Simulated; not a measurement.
## Effective masses and thermopower of ZnSe under load (space group Imm2)

```
CELL_PARAMETERS angstrom
      0.01741     2.85046     2.81190
      2.85046     0.01741     2.81190
      2.86788     2.86788     0.00000
ATOMIC_POSITIONS crystal
  Zn 0.99897 0.99897 0.00103
  Se 0.75103 0.75103 0.74897
```

Computed with r2SCAN with spin-orbit coupling, rigid bands (plane waves, PAW). Condition of this run: uniaxial stress along [110] of -1 GPa (compression positive) (the target of the relaxation). Cell: cell and atoms relaxed with r2SCAN, then loaded as said.

```json
{
 "band_gap": "1.70 eV",
 "electron conductivity mass (300 K, dilute)": "0.132 mₑ",
 "hole conductivity mass (300 K, dilute)": "0.68 (x), 0.68 (y), 0.64 (z) mₑ",
 "effective density of states N_c (300 K)": "1.2e18 cm⁻³",
 "effective density of states N_v (300 K)": "1.4e19 cm⁻³",
 "density_of_states_mass_electrons": "0.128 mₑ",
 "density_of_states_mass_holes": "0.68 mₑ",
 "Seebeck coefficient, n-type 1e19 cm⁻³, 300 K": "-81 μV/K",
 "Seebeck coefficient, p-type 1e19 cm⁻³, 300 K": "289 μV/K",
 "best p-type power factor at 300 K for τ = 10 fs (best axis; densities from 1e16 to 1e21 cm⁻³ tried, whether or not they can be reached)": "6.9 μW/(cm·K²) at 3e20 cm⁻³"
}
```

Rigid bands; masses and Seebeck coefficients take one relaxation time τ for all states and one kind of carrier; polarons and phonon drag are left out. The axes x, y and z are the cubic ones, not the principal axes under this load: the hole conductivity tensor has a large negative xy term, so holes are clearly heavier along [110] than along [1-10], which the masses along x and y don't show.
